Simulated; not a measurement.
# KNbO3: x(Se) = 0.5, 10 atoms, Pmm2

Start from KNbO$_{3}$ in the cubic perovskite structure (space group Pm-3m, No. 221; a = 4.0266 Å).

The other end (x = 1) is KNbSe3 in the cubic perovskite structure (space group Pm-3m, No. 221; a hypothetical phase, not in the database extracts checked): 26.90 Å³/atom, gap zero; this end may not be an ambient phase.

The change: Se replaces 50.0 % of the O, ordered in a cell of 10 atoms (starting symmetry Pmm2) and fully relaxed.

All numbers come from PBE (PAW; 420 eV plane waves; scalar-relativistic without spin-orbit coupling), earlier PAW set. Settings: 10×8×7 k-points, 0.05 eV Fermi–Dirac smearing, for the changed cell.

The volume per atom goes up by 6.96 Å³ (13.06 Å³ → 20.02 Å³) and the density drops by 0.03 g/cm³, from 4.58 g/cm³ to 4.55 g/cm³. The shortest interatomic distance drops by 0.114 Å to 1.899 Å and the band gap goes from 1.53 eV to zero. The mixing energy is +0.24 eV/atom (to 0.01 eV only: unlike meshes or grids) (against an end that may be hypothetical) and the deviation of the volume from the linear (Vegard-type) interpolation is +0.2 %.

Each cell is one ordered arrangement of few atoms, which overstates ordering effects compared with a random alloy. No phonon test of stability was made. No Hubbard U is applied, and correlation can decide whether such a compound is a metal. All final runs are without spin polarisation. Many cubic perovskites are stable only at high temperature; tilts and polar distortions were not tested. KNbSe3 has a high density of states at the Fermi level and may be magnetic at this level. This is not the structure that KNbO3 has at room temperature and ambient pressure.
